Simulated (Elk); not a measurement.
Input and output of a self-consistent single point for NiAgO2 (R-3m, 4 atoms in the cell) (Elk).

Method of the run: PBEsol, all-electron FP-LAPW, Elk's shipped species files, default APW+lo basis (Elk 10.2.4).

```xyz
4
Lattice="1.5013 0.8668 6.1595 -1.5013 0.8668 6.1595 0.0000 -1.7336 6.1595" Properties=species:S:1:pos:R:3 pbc="T T T"
Ni     0.0000     0.0000     9.2392
Ag     0.0000     0.0000     0.0000
O      0.0000     0.0000    16.4105
O      0.0000     0.0000     2.0680
```
Moments meant for the start (each program seeds them in its own way; μB, in the order of the atoms Ni Ag O O): 2.0 0.0 0.0 0.0.

Reference input (self-consistent single point, DFT, LDA (PW92), all-electron FP-LAPW, Elk's shipped species files, default APW+lo basis): spinpol = true; stype = 0; swidth = 0.00367493 Ha; ngridk = 8 8 8; reducebf = 0.5; rmtscf = 0.83; nempty = 10 per atom; maxscl = 100; bfcmt = [[0.0, 0.0, -0.5], [0.0, 0.0, 0.0], [0.0, 0.0, 0.0], [0.0, 0.0, 0.0]]. This run's input differs from it in these lines:

```diff
@@ -2,2 +2,5 @@
   0
+
+xctype
+  22
```

Output (repeated stretches shortened):

```
│ Self-consistent loop started │
│ Loop number : 1 │
 total energy                :     -6966.62749793
 total moment                :    1.768440572
│ Loop number : 2 │
 total energy                :     -6968.63867412
 total moment                :    2.008361756
RMS change in Kohn-Sham potential (target) :    1.247260659     (  0.1000000000E-05)
Absolute change in total energy (target)   :    2.011176185     (  0.1000000000E-03)
│ Loop number : 3 │
 total energy                :     -6967.37489231
 total moment                :    1.732665697
RMS change in Kohn-Sham potential (target) :    1.272719872     (  0.1000000000E-05)
   [... lines left out ...]
│ Loop number : 23 │
 total energy                :     -6984.40699161
 total moment                :   0.9342629465
RMS change in Kohn-Sham potential (target) :   0.1930988263E-05 (  0.1000000000E-05)
Absolute change in total energy (target)   :   0.7810928764E-05 (  0.1000000000E-03)
│ Loop number : 24 │
 total energy                :     -6984.40700855
 total moment                :   0.9341493356
RMS change in Kohn-Sham potential (target) :   0.7935597693E-06 (  0.1000000000E-05)
Absolute change in total energy (target)   :   0.1889265604E-04 (  0.1000000000E-03)
Convergence targets achieved

│ Loop number : 25 │

Energies :
 Fermi                       :     0.221780997358
 xc effective B-field        :    -0.202767168060E-01
 external B-field            :      0.00000000000
 total energy                :     -6984.40693070
 (external B-field energy excluded from total)

Density of states at Fermi energy :    69.77686351
 (states/Hartree/unit cell)

Estimated indirect band gap :   0.2200898224E-03
 from k-point     52 to k-point     40
Estimated direct band gap   :   0.8044924086E-02
 at k-point     20

Charges :
 core                        :    44.00000000
 valence                     :    47.00000000
 interstitial                :    6.616287778
 muffin-tins (core leakage)
  species :    1 (Ni)
   atom    1                 :    26.15187556     (  0.2393217962E-02)
  species :    2 (Ag)
   [... lines left out ...]
 interstitial                :   0.4916158637E-01
 muffin-tins
  species :    1 (Ni)
   atom    1                 :   0.7513884351
  species :    2 (Ag)
   atom    1                 :   0.6169092016E-03
  species :    3 (O)
   atom    1                 :   0.6649470089E-01
   atom    2                 :   0.6649470089E-01
 total in muffin-tins        :   0.8849947461
 total moment                :   0.9341563325

│ Self-consistent loop stopped │
```

The run converged in 25 iterations. The count includes the last loop, which Elk runs after its targets are met. Against the reference run the size of the net moment goes from 0.16 to 0.23 μB/atom.

The starting cell comes from a database of computed structures (which also holds hypothetical and non-ambient phases and stackings), without a prior relaxation at this level. With one magnetic atom in the cell only a parallel order is possible. Values depend on the basis (sphere radii, cutoffs, local orbitals), which need not be converged. The log's line on a gap gives a spacing of levels on this mesh, which the program prints for metals too.

Cost on one core of a shared machine: roughly 4 min.
